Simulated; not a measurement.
Worked example: relaxation of the atoms of CsGeI₃ (Cm, 5 atoms in the cell).

Method: LDA (PW92), default PAW files made with PBE (plane waves).

The change in words: one atom moved by 0.15 angstrom; relax: default → atoms; relax.f_tol: default → 0.2 eV/Å. Reference geometry:
```xyz
5
Lattice="4.3664 -4.2369 0.0000 4.3664 4.2369 0.0000 -0.3252 0.0000 6.1379" Properties=species:S:1:pos:R:3 pbc="T T T"
Cs     7.7648     0.0000     3.6005
Ge     3.2107     0.0000     0.8233
I      3.4057     0.0000     3.5647
I      5.7715    -2.1655     0.5723
I      5.7715     2.1655     0.5723
```

Reference input (self-consistent single point, DFT, LDA (PW92), plane waves, default PAW files made with PBE): basis.ecutwfc = 30.9 Ry; kpoints.mp_grid.grid = 3 3 3; hamiltonian.xc = lda; hamiltonian.pseudopotentials = {kind: paw} (the program's default PAW files); scf.occupations.method = fixed. This run's input differs from it in these lines:

```diff
@@ -6,3 +6,3 @@
   atoms:
-    - { symbol: Cs, position: [0.910990, 0.910990, 0.586610] }
+    - { symbol: Cs, position: [0.911900, 0.911900, 0.611049] }
     - { symbol: Ge, position: [0.372650, 0.372650, 0.134140] }
@@ -20,2 +20,4 @@
   occupations: { method: fixed }
+relax:
+  f_tol: 0.2
 output:
```

Log, with long lists cut:

```
   [... SCF lines of the steps left out ...]
relax step   1: F+E_penalty+E_count = -31792.20719628 eV  Δ(F+E_penalty+E_count) = +0.000e0 eV  max|allowed force component| = 1.609e-1 eV/Å  Δτ_max = 0.0000 Å  (6 SCF iters, dr2 threshold 1.00e-4 eV, accepted)
relax step   2: F+E_penalty+E_count = -31792.20719658 eV  Δ(F+E_penalty+E_count) = -3.002e-7 eV  max|allowed force component| = 1.607e-1 eV/Å  Δτ_max = 0.0000 Å  (3 SCF iters, accepted)
the relaxation is at rest under the 2 symmetry operations that the run kept from its start: a minimum is not shown …
Stability not checked: this state was not tested for a lower state beside it, because too few of the mixer's solves of this state at the end of the SCF gave a …
Free energy (F): -31792.207197 eV
Internal energy: -31792.207197 eV  (E = F + TS)
E sigma→0 (E₀):  -31792.207197 eV
Fermi energy:    3.325084 eV
--- Forces (eV/Å), atoms counted from 1 ---
  atom   1  Cs    -0.01184647     0.00000000     0.00411961
  atom   2  Ge     0.16066545     0.00000000    -0.10707971
   [... lines left out ...]
  atoms:
    - { symbol: Cs, position: [0.9119000000000002, 0.9119000000000002, 0.6110489999999998] }
    - { symbol: Ge, position: [0.37265, 0.37265, 0.13413999999999998] }
    - { symbol: I, position: [0.41162, 0.41162, 0.5807699999999999] }
    - { symbol: I, position: [0.9199299999999999, 0.40881000000000006, 0.09323999999999999] }
    - { symbol: I, position: [0.40881000000000006, 0.9199299999999999, 0.09323999999999999] }
```

The run stopped without moving any atom: the forces at the start were already below the loose tolerance of 0.2 eV/Å, so the displaced Cs atom stays where it was put and the structure is not relaxed.  The full log also holds: “iter 5 did not close the SCF: its close was put off for the readings that it lacked (scf_convergence_deferred on its scf_iter line)”.

Summary of the result:
- Free energy E − TS (on the zero of these files) = -31792.2072 eV
- Top of the valence band (on the code's own zero) = 3.33 eV
- Gap on the k-point mesh = 2.78 eV (far above this functional's true gap: the 3 × 3 × 3 mesh misses the zone corner, where this nearly cubic perovskite has its band edges; the top of the valence band above is likewise only that of the mesh)
- Pressure = -2.05 GPa
- Largest force (vector length) = 0.193 eV/Å
- Relaxation steps = 2

The starting cell comes from a database of computed structures (which also holds hypothetical and non-ambient phases and stackings), without a prior relaxation at this level. Its lattice was rescaled by up to half a per cent. For this run, on top of that: one atom moved by 0.15 angstrom. Spin-orbit coupling is off. The program's pressure includes its estimate of the finite-basis (Pulay) stress.

Keys are those of the program.
